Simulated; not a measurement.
We consider antifluorite K₂O, described by revPBE (PAW).

Run with plane-wave cutoff 520 eV, 10×10×10 k mesh, Fermi–Dirac smearing 0.01 eV, scalar-relativistic PAW data made under PBE.

Energies at three volumes about the minimum:

| V (Å³/atom) | E − E_lowest (meV/atom) |
|---|---|
| 23.573 | 0.68 |
| 24.054 | 0.00 |
| 24.535 | 0.69 |

Problem. Fit a parabola by hand: where is the minimum, what lattice constant follows, and what is the bulk modulus?

Solution. Slopes: (0.00 − 0.68)/(24.054 − 23.573) = -1.414 and (0.69 − 0.00)/(24.535 − 24.054) = 1.435 meV/Å³. Curvature E″ = 2 × (1.435 − (-1.414))/(24.535 − 23.573) = 5.923 meV/Å⁶. From the middle of the first interval, the slope vanishes at V0 = 23.8135 − (-1.414)/5.923 = 24.052 Å³/atom. B = V0 E″ = 24.052 × 5.923 meV/Å³ × 0.1602 GPa per meV/Å³ = 22.8 GPa. With 12 atoms in the cube, a = (12 × 24.052)^(1/3) = 6.609 Å. The full Birch–Murnaghan fit to all volumes gives V0 = 24.044 Å³/atom and B0 = 22.9 GPa.

Measured, for comparison: lattice constant a 6.440 Å (temperature not stated, not corrected to a static lattice; as tabulated in Syrotyuk et al. (2015), arXiv:1510.06546).
